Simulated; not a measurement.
TaN: point defects

Start from a 16-atom supercell of TaN in the rock salt structure (space group Fm-3m, No. 225; a = 4.417 Å) at its relaxed geometry.

One neutral defect a cell, atoms relaxed at fixed cell.

Calculations: PBE/PAW, no spin-orbit coupling.

```csv
change,pressure,largest displacement of a host atom from its site in the perfect cell
perfect supercell,0.0 GPa,–
Ta vacancy,-9.6 GPa,0.10 Å
Sb on a N site,48.2 GPa,0.38 Å
H interstitial (started 1.73 Å from the nearest host atom),5.4 GPa,0.25 Å
```

In so small a cell the defect repeats every few ångströms: this is an ordered compound, not a dilute defect. All final runs are without spin polarisation. This is not the structure that TaN has at room temperature and ambient pressure. The perfect supercell is held on its symmetric sites, while the defect cells were relaxed from slightly shifted atoms without that constraint. Rock salt TaN tends to distort in such calculations, so the displacements can include a distortion of the host itself as well as the response to the defect.
